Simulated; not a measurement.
Start from TiC in the rock salt structure (space group Fm-3m, No. 225; a = 4.3327 Å; relaxed with 0.1 eV smearing). Axes: x, y, z lie along the cube axes.

All numbers come from PBE (PAW, without spin-orbit coupling), earlier PAW set.

Modification: the cell is compressed by 5.97 % along y with no lateral relaxation; the atoms relax in the strained cell.

### Question
Predict the stress tensor and what it implies for the stiffness.

### Answer
Stress of the strained cell less that of the base (GPa, compression positive):
```
    8.0     0.0     0.0
    0.0    42.5     0.0
    0.0     0.0     8.0
```

Then −Δσ_ii/ε with ε = -0.0597 gives secant stiffness values (nonlinear terms included at this strain): C22 ≈ 712 GPa, C12 ≈ 134 GPa and C23 ≈ 134 GPa.

As a check, the harmonic strain energy −½ V₀ Δσ:ε is 80 meV/atom; the computed energy rise is 72 meV/atom.

Stability against distortions was not tested. The final runs are not spin-polarised.
